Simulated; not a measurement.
How the smallest direct gap on the k points sampled of GaAsO₄ (P3₁21, No. 152) moves with the method

No measured value is used here.

```csv
level (code),value (eV),cell (Å³/atom)
LDA,3.49,13.04
BLYP,3.63,13.66
PBEsol,3.37,13.83
r²SCAN,4.20,13.75
B3LYP (VWN-RPA form),5.74,13.66
```

At these levels the smallest gap is indirect and lower: LDA 3.42, BLYP 3.57, PBEsol 3.31, r²SCAN 4.14, B3LYP (VWN-RPA form) 5.66 eV. Computed values are for a static lattice. Spin–orbit coupling is included only where a level's name says +SOC; with heavier elements it mostly lowers gaps and can invert bands.  LDA, PBEsol, r²SCAN: the relaxation could not lower the start's symmetry, so the cell can be a saddle point above a distorted one. Values are at the level's own relaxed cell; BLYP at a fixed cell, not relaxed at this level and not confirmed as the measured one; B3LYP (VWN-RPA form) at a fixed cell, not relaxed at this level and not confirmed as the measured one. Cutoffs and k meshes differ between the levels. The program's density-functional and Hartree–Fock values are scalar-relativistic unless marked +SOC, with PAW data made under PBE.

The program is an electronic-structure code.
